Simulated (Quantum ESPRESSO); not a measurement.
Worked example: self-consistent single point of the (001) slab of ZrS2 (cut from a parent of space group no. 164; 3 atoms in the cell) in Quantum ESPRESSO.

Computed with PBE, PseudoDojo standard norm-conserving (PBE) pseudopotentials (plane waves; Quantum ESPRESSO 7.5).

The change in words: vacuum of 6 angstrom (first run: 14 Å); tstress: true → default; tefield: default → true; dipfield: default → true; edir: default → 3; emaxpos: default → 0.97; eopreg: default → 0.05; and 1 further keys. Reference geometry:
```
ZrS2
1.0
    3.67098     0.00000     0.00000
   -1.83549     3.17916     0.00000
    0.00000     0.00000    16.91869
Zr S
1 2
Cartesian
  0.00000   0.00000   8.45930
  0.00000   2.11944   9.91869
  1.83549   1.05972   7.00001
```

Reference input (self-consistent single point, DFT, PBE, plane waves, PseudoDojo standard norm-conserving (PBE) pseudopotentials): ecutwfc = 70 Ry; occupations = smearing; smearing = fermi-dirac; degauss = 0.00147 Ry; mixing_mode = local-TF; potentials = {Zr: Zr.upf, S: S.upf}; K_POINTS = automatic 4 4 1 0 0 0; conv_thr = 1e-09 Ry; mixing_beta = 0.3. This run's input differs from it in these lines:

```diff
@@ -6,3 +6,4 @@
    tprnfor = .true.
-   tstress = .true.
+   tefield = .true.
+   dipfield = .true.
 /
@@ -11,3 +12,3 @@
    celldm(1) = 6.9371468779
-   celldm(3) = 4.608767640192
+   celldm(3) = 2.429508717380
    nat = 3
@@ -18,2 +19,6 @@
    degauss = 0.00147
+   edir = 3
+   emaxpos = 0.970
+   eopreg = 0.05
+   eamp = 0.0
 /
@@ -28,5 +33,5 @@
 ATOMIC_POSITIONS crystal
-Zr    0.0000000000    0.0000000000    0.4999970000
-S     0.3333333333    0.6666666667    0.5862560000
-S     0.6666666667    0.3333333333    0.4137440000
+Zr    0.0000000000    0.0000000000    0.4999940000
+S     0.3333333333    0.6666666667    0.6636270000
+S     0.6666666667    0.3333333333    0.3363730000
 K_POINTS automatic
```

Output, abridged:

```
     Self-consistent Calculation

     iteration #  1     ecut=    70.00 Ry     beta= 0.30

     Threshold (ethr) on eigenvalues was too large:
     Diagonalizing with lowered threshold

     Adding external electric field

     Computed dipole along edir(3) :
        Dipole                0.0065 Ry au,          0.0165 Debye
        Dipole field          0.0001 Ry au,

        Potential amp.       -0.0037 Ry
        Total length         16.0112 bohr

     total energy              =    -145.62144071 Ry
     estimated scf accuracy    <       0.21792386 Ry

     iteration #  2     ecut=    70.00 Ry     beta= 0.30

   [... lines left out ...]
        Dipole                0.0013 Ry au,          0.0032 Debye
        Dipole field          0.0000 Ry au,

        Potential amp.       -0.0007 Ry
        Total length         16.0112 bohr

     total energy              =    -145.59431703 Ry
     estimated scf accuracy    <          4.4E-09 Ry

     iteration # 16     ecut=    70.00 Ry     beta= 0.30

     Adding external electric field

     Computed dipole along edir(3) :
        Dipole                0.0013 Ry au,          0.0032 Debye
        Dipole field          0.0000 Ry au,

        Potential amp.       -0.0007 Ry
        Total length         16.0112 bohr
     End of self-consistent calculation

     the Fermi energy is     2.9553 ev

!    total energy              =    -145.59431703 Ry
     estimated scf accuracy    <          8.8E-11 Ry
     smearing contrib. (-TS)   =      -0.00000000 Ry
     internal energy E=F+TS    =    -145.59431703 Ry

     electric field correction =       0.00000003 Ry

     convergence has been achieved in  16 iterations

     Forces acting on atoms (cartesian axes, Ry/au):

     atom    1 type  1   force =     0.00000002    0.00000003   -0.00000873
     atom    2 type  2   force =     0.00000003   -0.00000010   -0.00255483
     atom    3 type  2   force =    -0.00000005    0.00000006    0.00256356

     Total force =     0.003619     Total SCF correction =     0.000026

   JOB DONE.
```

The run converged in 16 iterations. Against the reference run the free energy rises by 1.1 meV/atom, the largest force moves little (0.063 to 0.066 eV/Å) and the gap on the mesh moves little (1.104 to 1.107 eV).

The starting cell has typed, rounded lattice constants, without a prior relaxation at this level. The slab is cut from that crystal, and its faces are unrelaxed. Its lattice was rescaled by up to half a per cent. It is a single S–Zr–S layer, so the cut breaks no Zr–S bonds. Spin polarisation is off, which suits this closed-shell compound.

Cost on one core of a shared machine: roughly 30 s.
